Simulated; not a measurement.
Band gap of SrLaAlO4 (I4mm, No. 107, 7 atoms in the cell; start mp-1218184) at several levels of theory

No measured value is used here.

```
level (code)                                      value (eV)  cell (Å³/atom)
-------------------------------------------  ---------------  --------------
LDA                                            2.94           12.14
PBEsol+SOC                          2.98 (indirect)           12.49
r²SCAN+SOC                          3.53 (indirect)           12.49
dielectric-dependent PBEsol hybrid             5.04           12.49
HSE06+SOC                           4.55 (indirect)           12.49
PBE0                                           5.32           12.49
r²SCAN0                                        5.63           12.49
```

Computed values are for a static lattice. Spin–orbit coupling is included only where a level's name says +SOC; with heavier elements it mostly lowers gaps and can invert bands.  The dielectric-dependent PBEsol hybrid took an exact-exchange fraction of 0.229 (1/ε∞ as computed). Values are at the PBEsol cell; LDA at the level's own relaxed cell. Cutoffs and k meshes differ between the levels. The program's density-functional and Hartree–Fock values are scalar-relativistic unless marked +SOC, with PAW data made under PBE.

The cell (a Materials Project structure) is an ordered model: Sr and La sit on separate sites, which makes it polar. In real SrLaAlO4 they share one site at random (I4/mmm), so its gap can differ.

The program is an electronic-structure code.
